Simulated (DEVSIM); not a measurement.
System: abrupt CdTe p-n junction, at 250 K.

```tsv
layer (left to right)	material	thickness (μm)	Nd (cm⁻³)	Na (cm⁻³)	τn (s)	τp (s)
1	CdTe	23.0	-	3.5e15	2e-8	2e-8
2	CdTe	37.0	1e15	-	2e-8	2e-8
```

Left contact: ohmic. Right contact: ohmic. Voltage is applied to the left contact. Recombination: SRH at mid-gap. Mobility is constant in doping. Where it depends on doping, it is μmin + (μ − μmin)/(1 + (N/Nref)^α).

Constants are typed, rounded textbook-type inputs, not results; the design itself was drawn at random and stands for no fabricated device. Values at 300 K; Nc and Nv go as T^1.5, mobilities as T to minus their exponent, the gap by Varshni's rule with the affinity fixed. The table also holds parameters that only a changed run uses.

```
parameter            CdTe
----------------  -------
gap (eV)              1.5
affinity (eV)        4.28
permittivity         10.2
Nc (cm⁻³)            8e17
Nv (cm⁻³)          1.8e19
μn (cm²/Vs)          1000
μp (cm²/Vs)            80
μn,min                100
μp,min                 10
Nref,n               1e17
Nref,p               1e17
αn                    0.6
αp                    0.6
T exponent of μn      1.7
T exponent of μp      1.5
Cn (cm⁶/s)          1e-30
Cp (cm⁶/s)          1e-30
Varshni α (eV/K)  0.00031
Varshni β (K)         108
```

DEVSIM, 1D drift-diffusion, Boltzmann statistics, complete ionisation; no tunnelling, impact ionisation, image-force lowering or self-heating.

Base results: potential step across the device at zero bias (V) 1.198; dark forward voltage at 1 A/cm² (V) 1.192; largest field in the device at zero bias (V/cm) 18000.

Question: What follows from this one change: doping Na of layer 1 3.5e+15 → 1e+14 cm^-3?

Answer: potential step across the device at zero bias 1.198 → 1.121 V; dark forward voltage at 1 A/cm² 1.192 → 1.399 V; largest field in the device at zero bias 18000 → 5900 V/cm.

Question: What follows from this one change: doping Nd of layer 2 1e+15 → 3e+14 cm^-3?

Answer: potential step across the device at zero bias 1.198 → 1.172 V; dark forward voltage at 1 A/cm² 1.192 → 1.222 V; largest field in the device at zero bias 18000 → 11000 V/cm.

Question: What follows from this one change: thickness of layer 2 37 → 13 μm?

Answer: potential step across the device at zero bias little changed (1.198 V); dark forward voltage at 1 A/cm² 1.192 → 1.181 V; largest field in the device at zero bias little changed (18000 V/cm).

Question: What follows from this one change: minority lifetime in layer 1 2e-08 → 2e-09 s?

Answer: potential step across the device at zero bias little changed (1.198 V); dark forward voltage at 1 A/cm² 1.192 → 1.182 V; largest field in the device at zero bias little changed (18000 V/cm).

Question: What follows from this one change: temperature 250 → 350 K?

Answer: potential step across the device at zero bias 1.198 → 1.012 V; dark forward voltage at 1 A/cm² 1.192 → 1.021 V; largest field in the device at zero bias 18000 → 16000 V/cm.

Question: What follows from this one change: thickness of layer 1 23 → 120 μm?

Answer: potential step across the device at zero bias little changed (1.198 V); dark forward voltage at 1 A/cm² 1.192 → 1.354 V; largest field in the device at zero bias little changed (18000 V/cm).

Question: What follows from this one change: doping-dependent mobility in place of the constant one?

Answer: potential step across the device at zero bias little changed (1.198 V); dark forward voltage at 1 A/cm² 1.192 → 1.196 V; largest field in the device at zero bias little changed (18000 V/cm).
